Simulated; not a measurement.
The parent structure is BP in the zinc blende structure (space group F-43m, No. 216; a = 4.5485 Å). Axes: x, y, z lie along the cube axes.

One thing is altered: the symmetric strain tensor [-0.0035 -0.0024 0.0027; -0.0024 -0.0052 0.0029; 0.0027 0.0029 0.0001]; the atoms relax in the strained cell.

The values are results of PBE (PAW, no SOC), not measurements.

Q: Give the band edges at the high-symmetry points of the new zone, measured from its valence-band maximum.

A: 
```
point  valence edge (eV)  conduction edge (eV)
-----  -----------------  --------------------
Γ                   0.00                  3.31
X                  -1.76                  3.76
Y                  -1.77                  3.78
Z                  -1.75                  3.76
R                  -1.84                  3.62
T                  -4.13                  1.26
U                  -4.10                  1.31
V                  -4.15                  1.25
```

The gap is 1.15 eV, indirect, Γ → Γ–V (83 % along).

No phonon test of stability was made. k-point labels follow each cell's own Brillouin zone.
